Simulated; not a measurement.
A structure of Ir 3C slid on a slip plane off equilibrium:

```
CELL_PARAMETERS angstrom
      2.73711     0.00000     0.00000
     -1.36855     2.37040     0.00000
      0.82113     0.00000    20.11355
ATOMIC_POSITIONS crystal
  Ir 0.99872 0.00000 0.00428
  Ir 0.29934 0.66667 0.11333
  Ir 0.59956 0.33333 0.22369
  Ir 0.89978 0.00000 0.33408
  Ir 0.20000 0.66667 0.44444
  Ir 0.50022 0.33333 0.55481
  Ir 0.80044 0.00000 0.66520
  Ir 0.10066 0.66667 0.77556
  Ir 0.40128 0.33333 0.88461
```

The numbers are results of PBE (plane waves to 420 eV, PAW), not measurements. No spin–orbit coupling. Its k-point mesh 21×21×3, Fermi–Dirac width 0.05 eV.

What forces act on the atoms (eV/Å, in the order given)?


```json
[
 {"atom": "Ir1", "Fx": "-0.249", "Fy": "-0.348", "Fz": "0.026"},
 {"atom": "Ir2", "Fx": "-0.103", "Fy": "-0.023", "Fz": "-0.017"},
 {"atom": "Ir3", "Fx": "-0.053", "Fy": "-0.045", "Fz": "0.005"},
 {"atom": "Ir4", "Fx": "0.010", "Fy": "0.010", "Fz": "0.002"},
 {"atom": "Ir5", "Fx": "0.000", "Fy": "0.000", "Fz": "0.000"},
 {"atom": "Ir6", "Fx": "-0.010", "Fy": "-0.010", "Fz": "-0.002"},
 {"atom": "Ir7", "Fx": "0.053", "Fy": "0.045", "Fz": "-0.005"},
 {"atom": "Ir8", "Fx": "0.103", "Fy": "0.023", "Fz": "0.017"},
 {"atom": "Ir9", "Fx": "0.249", "Fy": "0.348", "Fz": "-0.026"}
]
```
